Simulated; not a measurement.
wurtzite CdS, (11-20) cell, strained to CdSe (held in plane at the lattice of CdSe): strain +4.44 and +4.77 % in plane, -4.11 % along the normal after relaxing.

```yaml
crystal:
  lattice:
    - [7.59097, 0.00000, 0.00000]
    - [0.00000, 7.15444, 0.00000]
    - [0.00000, 0.00000, 4.02383]
  atoms:
    - { symbol: Cd, position: [0.99897, 0.00366, 0.00000] }
    - { symbol: S, position: [0.99041, 0.37234, 0.00000] }
    - { symbol: Cd, position: [0.66770, 0.50366, 0.00000] }
    - { symbol: S, position: [0.67625, 0.87234, 0.00000] }
    - { symbol: Cd, position: [0.49897, 0.00366, 0.50000] }
    - { symbol: S, position: [0.49041, 0.37234, 0.50000] }
    - { symbol: Cd, position: [0.16770, 0.50366, 0.50000] }
    - { symbol: S, position: [0.17625, 0.87234, 0.50000] }
```

Values marked by level come from PBE (plane waves to 420 eV, PAW); HSE06 (plane waves to 420 eV, PAW). Geometries and values that name no level are of the first. Spin–orbit coupling is left out; PBE gaps are too small against experiment. Its k-point mesh 4×5×8, Fermi–Dirac width 0.01 eV. HSE06 ran on meshes of its own (3×3×5); its edges and gaps are taken over the mesh and over extra points off it, mostly where PBE has its edges.

All levels ran on one geometry.

| level | mesh | gap (eV) | valence edge over the mean potential (eV) | conduction edge (eV) |
|---|---|---|---|---|
| PBE | 4×5×8 | 0.72 | 0.73 | 1.45 |
| HSE06 | 3×3×5 | (withheld) | (withheld) | (withheld) |

Task: Complete the blanks.

Result: 
- HSE06, gap (eV): 1.70
- HSE06, valence edge over the mean potential (eV): 0.10
- HSE06, conduction edge (eV): 1.80
